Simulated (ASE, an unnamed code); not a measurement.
Li3OCl (antiperovskite; a metastable compound), cell Li24Cl8O8, begun in the crystal structure [in the CHGNet run: it stayed crystalline; mean temperature 492 K (target 500 K); density 1.89 g/cm³, volume +6 % from the start crystal's], 500 K. 6 frames were taken from MD with the machine-learned potential CHGNet 0.3.0 run with ASE and computed both with the unnamed code with PBE and with the machine-learned potential CHGNet 0.3.0.

```
Item                                              Result
-----------------  -------------------------------------
plane-wave cutoff                                 420 eV
k-points                                          Γ only
Fermi-Dirac width                               0.043 eV
spin               not polarised; no spin-orbit coupling
```

The cell was prepared with CHGNet: settle: 800 steps of 1.5 fs, 500 K, Langevin with a Berendsen-type barostat every 10 steps; hold: 300 steps, 500 K, NVT (Langevin) at the mean cell. A crystal that survives a few picoseconds in a small periodic cell needn't be the stable phase at this temperature. Nuclei are classical, so zero-point motion is missing. On the run's last frame a denser k-mesh moved the forces by 0.027 eV/Å rms, the static pressure by -0.60 GPa and the free energy by -21 meV/atom, which is about how far such values are converged.

Q: How well does the machine-learned potential reproduce the DFT forces, energies and pressure here?

A: 
```
Property                                                          Result
--------------------------------------  --------------------------------
rms force component in DFT                                     0.43 eV/Å
rms force difference, CHGNet less DFT                         0.100 eV/Å
relative force difference                                           23 %
slope of CHGNet against DFT forces                                  0.84
rms difference of relative energies                         1.9 meV/atom
spread of DFT energies over the frames                      5.9 meV/atom
static pressure, CHGNet less DFT                               +0.88 GPa
force difference by element             Cl 0.096, Li 0.094, O 0.120 eV/Å
```
Forces are off by 23 % of their rms size. The potential was trained on another code's PBE and PBE+U relaxation paths of database crystals (MPtrj), so part of the difference may be that of settings. The Γ-only mesh matters too: a denser one moves the DFT forces of one frame by 0.027 eV/Å rms and its pressure by -0.60 GPa, which widens the pressure difference from CHGNet rather than explaining it.
